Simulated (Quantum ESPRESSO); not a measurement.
Worked example: self-consistent single point of BAs (Imm2, 2 atoms in the cell) in Quantum ESPRESSO.

Level of theory: PBE, SSSP 1.1.2 precision (PBE) pseudopotentials (plane waves; Quantum ESPRESSO).

The change in words: 1 x 1 x 1 supercell, one B atom moved by 0.02 angstrom along z of the reference axes. The run's own input describes the same lattice in rotated axes, where this shift points along -x and +y equally, so its positions, forces and stress refer to those axes. Reference geometry (zincblende):
```yaml
crystal:
  lattice:
    - [-2.38283, 0.00000, 2.38283]
    - [0.00000, 2.38283, 2.38283]
    - [-2.38283, 2.38283, 0.00000]
  atoms:
    - { symbol: B, position: [0.00000, 0.00000, 0.00000] }
    - { symbol: As, position: [0.25000, 0.25000, 0.25000] }
```

Reference input (self-consistent single point, DFT, PBE, plane waves, SSSP 1.1.2 precision (PBE) pseudopotentials): ecutwfc = 50 Ry; ecutrho = 400 Ry; occupations = smearing; smearing = fermi-dirac; degauss = 0.00147 Ry; potentials = {B: B_pbe_v1.01.uspp.F.UPF, As: As.pbe-n-rrkjus_psl.0.2.UPF}; K_POINTS = automatic 9 9 9 0 0 0; conv_thr = 1e-10 Ry; mixing_beta = 0.4. This run's input differs from it in these lines:

```diff
@@ -9,4 +9,6 @@
 &system
- ibrav = 2
- A = 4.765660000
+ ibrav = 11
+ A = 3.369830503
+ B = 3.369830503
+ C = 4.765660000
  nat = 2
@@ -27,4 +29,4 @@
 ATOMIC_POSITIONS angstrom
-B     0.000000000    0.000000000    0.000000000
-As   -1.191415000    1.191415000    1.191415000
+B    -0.014143179    0.014143179    0.000000000
+As   -1.684915251    0.000000000    1.191415000
 K_POINTS automatic
```

Output (repeated stretches shortened):

```
     Self-consistent Calculation

     iteration #  1     ecut=    50.00 Ry     beta= 0.40

     total energy              =     -24.68224940 Ry
     estimated scf accuracy    <       0.15249225 Ry

     iteration #  2     ecut=    50.00 Ry     beta= 0.40

     total energy              =     -24.69953596 Ry
     estimated scf accuracy    <       0.01241181 Ry

     iteration #  3     ecut=    50.00 Ry     beta= 0.40

     total energy              =     -24.69985932 Ry
     estimated scf accuracy    <       0.00277627 Ry

   [... 3 blocks of this kind left out ...]

     iteration #  7     ecut=    50.00 Ry     beta= 0.40

     total energy              =     -24.70009020 Ry
     estimated scf accuracy    <       0.00000002 Ry

     iteration #  8     ecut=    50.00 Ry     beta= 0.40
     End of self-consistent calculation

     Number of k-points >= 100: set verbosity='high' to print the bands.

     the Fermi energy is     9.3934 ev

!    total energy              =     -24.70009020 Ry
     estimated scf accuracy    <          6.8E-11 Ry
     smearing contrib. (-TS)   =      -0.00000000 Ry
     internal energy E=F+TS    =     -24.70009020 Ry

     convergence has been achieved in   8 iterations

     Forces acting on atoms (cartesian axes, Ry/au):

     atom    1 type  1   force =     0.00948315   -0.00948315    0.00000000
     atom    2 type  2   force =    -0.00948315    0.00948315    0.00000000

     Total force =     0.018966     Total SCF correction =     0.000001

          total   stress  (Ry/bohr**3)                   (kbar)     P=       45.05
   0.00030581   0.00000128  -0.00004523           44.99        0.19       -6.65
   0.00000128   0.00030581  -0.00004523            0.19       44.99       -6.65
  -0.00004523  -0.00004523   0.00030708           -6.65       -6.65       45.17

   JOB DONE.
```

The run converged in 8 iterations. Against the reference run the free energy goes up by 1.7 meV/atom, the pressure hardly changes (4.48 to 4.50 GPa), the largest force goes from 0.000 to 0.345 eV/Å and the gap on the mesh goes from 1.207 to 1.058 eV.

The starting cell has typed, rounded lattice constants, without a prior relaxation at this level. Its lattice was rescaled by up to half a per cent. For this run, on top of that: 1 x 1 x 1 supercell, one B atom moved by 0.02 angstrom along z. With a pressure of about 5 GPa the cell is away from its equilibrium volume at this level.
